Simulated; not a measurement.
## (MgTe)8/(CdTe)2 wurtzite (10-10) superlattice on CdTe (MgTe and CdTe held in this type, which need not be the stable form)

A (10-10) superlattice of 8 layers of MgTe and 2 of CdTe (both in the wurtzite type), in-plane lattice that of CdTe; the cell holds Mg16Te20Cd4 (MgTe and CdTe held in this type, which need not be the stable form).

The numbers are results of PBE (plane waves to 420 eV, PAW), not measurements. No spin–orbit coupling; with elements this heavy it can move edges by tenths of an eV. Its k-point mesh 5×3×1, Fermi–Dirac width 0.01 eV.

- period: 39.45 Å
- in-plane lattice vector: 4.675 Å
- strain of bulk MgTe held on this lattice, in plane and along the normal: +1.44 and +2.21 %, then -1.71 %
- PBE gap of the superlattice over the mesh and listed points off it: 1.41 eV

```
CELL_PARAMETERS angstrom
      4.67520     0.00000     0.00000
      0.00000     7.66540     0.00000
      0.00000     0.00000    39.45401
ATOMIC_POSITIONS crystal
  Mg 0.00000 0.00166 0.00046
  Te 0.00000 0.37276 0.00164
  Mg 0.50000 0.50157 0.03355
  Te 0.50000 0.87308 0.03250
  Mg 0.50000 0.00103 0.09964
  Te 0.50000 0.37339 0.10073
  Mg 0.00000 0.50117 0.13300
  Te 0.00000 0.87344 0.13191
  Mg 0.00000 0.00143 0.19903
  Te 0.00000 0.37373 0.20015
  Mg 0.50000 0.50150 0.23238
  Te 0.50000 0.87380 0.23129
  Mg 0.50000 0.00160 0.29842
  Te 0.50000 0.37390 0.29952
  Mg 0.00000 0.50162 0.33176
  Te 0.00000 0.87393 0.33067
  Mg 0.00000 0.00162 0.39780
  Te 0.00000 0.37393 0.39889
  Mg 0.50000 0.50160 0.43114
  Te 0.50000 0.87390 0.43005
  Mg 0.50000 0.00150 0.49718
  Te 0.50000 0.37380 0.49828
  Mg 0.00000 0.50143 0.53053
  Te 0.00000 0.87373 0.52942
  Mg 0.00000 0.00117 0.59657
  Te 0.00000 0.37344 0.59765
  Mg 0.50000 0.50103 0.62993
  Te 0.50000 0.87339 0.62883
  Mg 0.50000 0.00157 0.69601
  Te 0.50000 0.37308 0.69706
  Mg 0.00000 0.50166 0.72911
  Te 0.00000 0.87276 0.72792
  Cd 0.00000 0.00256 0.79625
  Te 0.00000 0.37788 0.79636
  Cd 0.50000 0.50257 0.83071
  Te 0.50000 0.87735 0.83048
  Cd 0.50000 0.00257 0.89886
  Te 0.50000 0.37735 0.89909
  Cd 0.00000 0.50256 0.93331
  Te 0.00000 0.87788 0.93320
```
